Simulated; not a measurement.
**PbTe under a change: Fe on a Te site, symmetric start**

Consider an 8-atom supercell of PbTe in the rock salt structure (space group Fm-3m, No. 225; a = 6.534 Å) at its relaxed geometry.

The change: one Te atom is replaced by Fe, atoms relaxed at fixed cell.

Calculations: r2SCAN, spin-orbit coupling left out. Settings: 4×4×4 k-points, 0.01 eV Fermi–Dirac smearing.

The pressure goes from zero to -2.2 GPa and the largest displacement of a host atom from its site in the perfect cell is 0.00 Å. That zero is forced: with the symmetry kept (Pm-3m), every atom in this small cell sits on a site fixed by symmetry, so it doesn't show that Fe leaves its surroundings undistorted.

Final structure:

```
FePb4Te3
1.0
   -6.53422     0.00000     0.00000
    0.00000     0.00000     6.53422
    0.00000     6.53422     0.00000
Fe Te Pb
1 3 4
Cartesian
  0.00000   0.00000   0.00000
 -3.26711   3.26711   0.00000
 -3.26711   0.00000   3.26711
  0.00000   3.26711   3.26711
 -3.26711   3.26711   3.26711
  0.00000   6.53422   3.26711
  0.00000   3.26711   6.53422
 -3.26711   6.53422   6.53422
```

The magnetic state is the one reached from the starting moments; the real material's order can differ, and small cells can't hold many antiferromagnetic ones. The cell is small, so the values are those of an ordered compound at a high defect concentration; dilute-limit values will differ. A case with no gap was solved on a k-mesh chosen for an insulator, which is coarse for it. The defect started on the symmetric site and kept its symmetry, so it may sit on a saddle. The defect cell is spin-polarised and ends with 3.0 μB.
